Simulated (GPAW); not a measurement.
## Equation of state of wurtzite BN (space group 186): energy against volume (GPAW, LDA)

```
BN
1.0
    2.45082     0.00000     0.00000
   -1.22541     2.12248     0.00000
    0.00000     0.00000     4.05587
B N
2 2
Direct
  0.33333   0.66667   0.00000
  0.66667   0.33333   0.50000
  0.33333   0.66667   0.37500
  0.66667   0.33333   0.87500
```

Method: LDA (Perdew-Wang 92), GPAW PAW datasets LDA (gpaw-data 1.0.1) (plane waves; GPAW). Settings: mode = pw; ecut = 1040 eV; xc = LDA; kpts = 15 15 8; mesh shift (steps) = 0 0 0; occupations.name = fermi-dirac; occupations.width = 0.01 eV; nbands = -6; convergence.density = 1e-05 e/electron; convergence.bands = -4; symmetry.symmorphic = false; symmetry.tolerance = 0.0005; maxiter = 150. The cell above is the first row's. The rows scale it uniformly. In all rows fractional positions and the k mesh are held. E is the free energy at the stated smearing, counted from the lowest row.

| V (Å^3/atom) | E (meV/atom) |
|---|---|
| 5.2745 | 58.49 |
| 5.3891 | 32.89 |
| 5.5038 | 15.05 |
| 5.6185 | 4.30 |
| 5.7331 | 0.00 |
| 5.8478 | 1.57 |
| 5.9624 | 8.50 |
| 6.0771 | 20.30 |
| 6.1918 | ? |

Taking the third-order Birch-Murnaghan form, a cubic in V^(-2/3) for E over the 8 complete rows: With u = V^(-2/3) - 0.315, the rows have u = 0.015024, 0.010329, 0.005793, 0.001412, -0.002819, -0.006914, -0.010875, -0.014714. Least squares gives E = 2.198 + 1251.86·u + 167398·u² - 88579·u³. Residuals (row less fit): -0.001, 0.000, 0.000, 0.001, -0.001, -0.004, 0.005, -0.002; standard error 0.003 (degrees of freedom: 4). Its minimum lies at u = -0.003728, so V0 = (0.311272)^(-3/2) = 5.758. There d²E/du² = 336800 and d³E/du³ = -531500, so B0 = (4/9) × 5.758^(-7/3) × 336800 × 0.160218 = 404 GPa (the last factor turns the table's units into GPa), and B0' = 4 + (2/3) × 0.311272 × (-531500)/336800 = 3.7. The program's pressures in the fitted runs (not shown) pass through zero at V = 5.76, 0.04 % from this V0.

Predict the withheld E at V = 6.1918 from the fit, and compare with the calculation.

u = -0.018434, so E = 2.198 + 1251.86 × (-0.018434) + 167398 × (-0.018434)² - 88579 × (-0.018434)³ = 36.560 meV/atom. The calculation gives 36.56 meV/atom, which the fit meets to the printed digits. The row lies outside the fitted rows, so this is an extrapolation. From the scatter of the fitted rows alone, a prediction at this place has a standard error of 0.008 meV/atom, so the miss is 0.0 times that.

Carrying the step between the two nearest rows on in a straight line would have given 32.10, off by 4.46; series whose last step already gives the withheld value aren't shown. The scan was laid around a cell of about the measured size, scaled by a guess for this functional; axis ratios and inner coordinates come from that cell. This is a metastable polymorph. The runs keep the symmetry of the cell, so they don't test it for distortions. The shape of the cell and the inner coordinates aren't relaxed, so V0 and B0 belong to this uniform scaling; a relaxed crystal lies no higher in energy and is usually softer (forces reach 0.15 eV/Å in these rows). Cutoffs and mesh are single choices, not tested for convergence of this quantity. Series with a scatter that would blur these digits, or in which a gap closes, are not shown. Nor are scans whose minimum lies at an end fitted in this form.
